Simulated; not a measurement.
Base system: HfN in the rock salt structure (space group Fm-3m, No. 225; a = 4.5482 Å; relaxed with 0.1 eV smearing). Axes: x, y, z lie along the cube axes.

Level of theory: plane-wave PAW DFT at the PBE level (unnamed code 420 eV), without spin-orbit coupling.

The change: the cell is compressed by 1.50 % along z with no lateral relaxation; the atoms relax in the strained cell.

Q: Predict the stress tensor and what it implies for the stiffness.

A: Stress of the strained cell less that of the base (GPa, compression positive):
```
    1.7     0.0     0.0
    0.0     1.7     0.0
    0.0     0.0     9.4
```

Then −Δσ_ii/ε with ε = -0.0150 gives secant stiffness values (nonlinear terms included at this strain): C33 ≈ 625 GPa, C13 ≈ 112 GPa and C23 ≈ 112 GPa.

As a check, the harmonic strain energy −½ V₀ Δσ:ε is 5.2 meV/atom; the computed energy rise is 5.0 meV/atom.

Stability against distortions was not tested. All final runs are without spin polarisation.
